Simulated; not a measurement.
A user runs the unnamed code on a (100) slab of Hf (cut from a parent of space group no. 194; 4 atoms in the cell) and asks whether the run is sound. The aim is a self-consistent single point with DFT, PBE, plane waves, PAW files.

Cell that was meant: a = 3.1924 Å, b = 5.0450 Å, c = 15.6862 Å, α = 90.00°, β = 90.00°, γ = 90.00°.

Part of the input:

Unnamed-code input:
```yaml
  lattice:
    - [3.192380, 0.000000, 0.000000]
    - [0.000000, 5.045040, 0.000000]
    - [0.000000, 0.000000, 7.186445]
  atoms:
    - { symbol: Hf, position: [0.502850, 0.248002, 0.243514] }
    - { symbol: Hf, position: [0.006146, 0.753874, 0.376956] }
    - { symbol: Hf, position: [0.998947, 0.249347, 0.628950] }
    - { symbol: Hf, position: [0.492058, 0.748777, 0.756486] }
kpoints:
  mp_grid: { grid: [8, 5, 1] }
hamiltonian:
```

The program printed (abridged):

```
WARN basis.ecutwfc = 420 eV, the default
Pseudopotentials: kind: paw
Pseudopotential: Hf, paw, valence charge 26
   [... lines left out ...]
Bands: 63, of which v1, the nominal top of the filled ones, is band 52 counted from 1 (51 counted from 0)
Symmetry: 1 space group operations
Space group: P1 (ITA 1), of the structure as read, at distance tolerance 4.9e-5 Å
k-points: 21 of 40 (time reversal used)
Initial density: superposition of atomic densities (chi_scale 0.1, normalization cell)
Initial wavefunctions: pseudopotential atomic-orbital guess
Eigensolver: davidson
Functional: x = pbe(κ = 0.804, μ = 0.2195149727645171), c = pbe(β = 0.06672455060314922)
SCF iter   1: F=—  HF=-62887.490318 eV  |F-HF|=—  |Δ(HF+E_count)|=         —  Δρ=4.20e-2  dr2=9.53e0  ethr=3.10e-3  ⟨swp⟩=4.8  Hψ=3831  notcnv=0
all-band conjugate gradients solve this SCF's bands
preconditioner: auto → LDOS
SCF iter   2: F=—  HF=-62886.257090 eV  |F-HF|=—  |Δ(HF+E_count)|=    1.23e0  S|Δr|=    0.00e0  Δρ=2.71e-2  dr2=1.43e0  ethr=3.10e-3  ⟨swp⟩=3.0  Hψ=2869  notcnv=0  defer=53
   [... lines left out ...]
SCF iter   8: F=—  HF=-62886.001877 eV  |F-HF|=—  |Δ(HF+E_count)|=   1.09e-6  S|Δr|=    0.00e0  Δρ=3.61e-5  dr2=1.67e-6  ethr=1.20e-8  ⟨swp⟩=2.0  Hψ=2313  notcnv=0  defer=56
SCF iter   9: F=—  HF=-62886.001876 eV  |F-HF|=—  |Δ(HF+E_count)|=   3.44e-7  S|Δr|=    0.00e0  Δρ=1.46e-5  dr2=2.41e-7  ethr=1.61e-9  ⟨swp⟩=2.0  Hψ=2369  notcnv=0  defer=56
SCF iter  10: F=-62886.001876 eV  HF=-62886.001876 eV  |F-HF|=7.58e-9  |Δ(HF+E_count)|=   4.38e-8  S|Δr|=    0.00e0  Δρ=6.02e-6  dr2=2.78e-8  ethr=9.62e-11  ⟨swp⟩=12.3  Hψ=7035  notcnv=0
SCF 1 converged in 10 iterations: F = -62886.001876 eV  dr2 = 2.78e-8
Stability not checked (fill_not_monotonic)
Free energy (F): -62886.001876 eV
Internal energy: -62885.997960 eV  (E = F + TS)
E sigma→0 (E₀):  -62886.000571 eV
Entropy (-TS):   -0.003917 eV (-0.979 meV/atom)
Fermi energy:    13.399923 eV
--- Forces (eV/Å), atoms counted from 1 ---
  atom   1  Hf     0.01779196     0.06623911    -0.49469214
  atom   2  Hf    -0.07494875    -0.14905562     0.00472319
  atom   3  Hf    -0.06397669     0.11097887    -0.11300715
  atom   4  Hf     0.12113932    -0.02815976     0.60297835
--- Stress (GPa, compression-positive) ---
       -4.828906       0.011624       0.275835
        0.011624      -4.218546       0.074087
        0.275835       0.074087      -8.098918
  P = ⅓ Tr σ = -5.7155 GPa (-57.155 kbar)
  The stress holds the Pulay correction. Without it, at fixed plane waves, as pw.x and ABINIT print it: P = -5.7517 GPa
```

Task: Is anything amiss in this input, and did it matter?

Result: The run is not sound. The fault is too little vacuum between periodic images. Layers that are a few Å apart interact, so the cell no longer models an isolated surface or sheet. To fix it, widen the vacuum. The run converged in 10 iterations without an error; against the sound input the free energy goes down by 264 meV/atom and the largest force goes from 0.599 to 0.616 eV/Å.

An input that runs soundly differs in these lines (not the only fix; some lines may just follow from the change or write a value another way):
```diff
-    - [0.000000, 0.000000, 7.186445]
+    - [0.000000, 0.000000, 15.686200]
-    - { symbol: Hf, position: [0.502850, 0.248002, 0.243514] }
-    - { symbol: Hf, position: [0.006146, 0.753874, 0.376956] }
-    - { symbol: Hf, position: [0.998947, 0.249347, 0.628950] }
-    - { symbol: Hf, position: [0.492058, 0.748777, 0.756486] }
+    - { symbol: Hf, position: [0.502850, 0.248002, 0.381819] }
+    - { symbol: Hf, position: [0.006146, 0.753874, 0.442954] }
+    - { symbol: Hf, position: [-0.001053, 0.249347, 0.558402] }
+    - { symbol: Hf, position: [0.492058, 0.748777, 0.616831] }
```

With that input, the run converged in 11 iterations: free energy E − TS (on the zero of these files) -62884.9466 eV; Fermi level (on the code's own zero) 4.17 eV; pressure averaged over the cell with its vacuum -2.33 GPa; largest force (vector length) 0.599 eV/Å (DFT, PBE, plane waves, PAW files).

On the sound input: the starting cell comes from a database of computed structures (which also holds hypothetical and non-ambient phases and stackings), without a prior relaxation at this level. The slab is cut from that crystal, and its faces are unrelaxed. Its atoms were displaced at random. Spin-orbit coupling is off.
